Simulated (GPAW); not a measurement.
## Short convergence ladders for Y (P-3m1, 2 atoms in the cell)

```xyz
2
Lattice="1.8195 -3.1515 0.0000 1.8195 3.1515 0.0000 0.0000 0.0000 5.7128" Properties=species:S:1:pos:R:3 pbc="T T T"
Y      1.8195     1.0505     1.4782
Y      1.8195    -1.0505     4.2846
```

Base method: PBE, GPAW PAW datasets PBE (gpaw-data 1.0.1) (plane waves; GPAW).

Base settings: mode = pw; ecut = 600 eV; xc = PBE; kpts = 5 5 3; mesh shift (steps) = 0 0 0; occupations.name = methfessel-paxton; occupations.width = 0.1 eV; occupations.order = 0; nbands = -10; symmetry.symmorphic = false.

The count of work is k-points × plane waves × bands × iterations; it is no time. Core times come from one kind of shared machine, to one figure; runs under 30 s give none.

**The k-point mesh**

Only quantities that move along the ladder and can be compared are tabulated.

```tsv
kpts	free energy less the last step's (meV/atom)	pressure (GPa)	largest difference of a force vector from the last step's (eV/Å)	count of work / last	core time / last (rough)
2 2 1	-613.37	-8.29	0.051	0.039	–
2 2 2	-469.92	-4.96	0.055	0.092	–
3 3 2	44.51	-0.59	0.002	0.15	0.2
4 4 3	21.58	0.27	0.013	0.24	–
5 5 3	17.42	0.21	0.020	0.32	0.3
8 8 5	0.00	0.15	0.000	1.0	1
```

Coarsest kpts that holds the free energy within 5 meV/atom: not settled: the last two steps still differ by 17 meV/atom, over half the tolerance, so the ladder does not show it.

Coarsest kpts that holds the forces within 0.01 eV/Å: not settled: the last two steps still differ by 0.020 eV/Å, over half the tolerance, so the ladder does not show it.

Coarsest kpts that holds the pressure within 1 GPa of the last step, with all finer ones: 3 3 2, at 0.15 of the last step's count of work and about 0.2 of the last step's time; the step before is off by 5.1 GPa.

**The k-point mesh at a smearing width of 0.02 eV**

In this ladder: occupations.width = 0.02 eV.

Only quantities that move along the ladder and can be compared are tabulated.

```tsv
kpts	free energy less the last step's (meV/atom)	pressure (GPa)	largest difference of a force vector from the last step's (eV/Å)	count of work / last	core time / last (rough)
4 4 2	25.72	0.93	0.085	0.096	0.2
7 7 4	-7.00	0.24	0.014	0.32	0.7
9 9 5	-1.16	0.08	0.014	0.53	0.8
11 11 7	0.00	0.20	0.000	1.0	1
```

Coarsest kpts that holds the pressure within 0.5 GPa of the last step, with all finer ones: 7 7 4, at 0.32 of the last step's count of work; the step before is off by 0.73 GPa.

Coarsest kpts that holds the forces within 0.02 eV/Å: not settled: the last two steps still differ by 0.014 eV/Å, over half the tolerance, so the ladder does not show it.

Coarsest kpts that holds the free energy within 5 meV/atom of the last step, with all finer ones: 9 9 5; the step before is off by 7.0 meV/atom.

**The k-point mesh at a smearing width of 0.3 eV**

In this ladder: occupations.width = 0.3 eV.

Only quantities that move along the ladder and can be compared are tabulated.

```csv
kpts,free energy less the last step's (meV/atom),pressure (GPa),largest difference of a force vector from the last step's (eV/Å),count of work / last,core time / last (rough)
4 4 2,17.28,0.80,0.041,0.084,0.2
7 7 4,-1.36,0.26,0.000,0.30,0.4
9 9 5,-0.19,0.24,0.000,0.53,0.9
11 11 7,0.00,0.24,0.000,1.0,1
```

Coarsest kpts that holds the forces within 0.02 eV/Å of the last step, with all finer ones: 7 7 4, at 0.30 of the last step's count of work and about 0.4 of the last step's time; the step before is off by 0.041 eV/Å.

Coarsest kpts that holds the free energy within 5 meV/atom of the last step, with all finer ones: 7 7 4, at 0.30 of the last step's count of work and about 0.4 of the last step's time; the step before is off by 17 meV/atom.

Coarsest kpts that holds the pressure within 0.5 GPa of the last step, with all finer ones: 7 7 4, at 0.30 of the last step's count of work and about 0.4 of the last step's time; the step before is off by 0.56 GPa.

On the base run: the starting cell has typed, rounded lattice constants, without a prior relaxation at this level. Its lattice was rescaled by up to half a per cent. One atom was moved a little off its site on purpose. Without a gap this mesh is coarse (it stands for a supercell whose shortest vector is 17 Å).
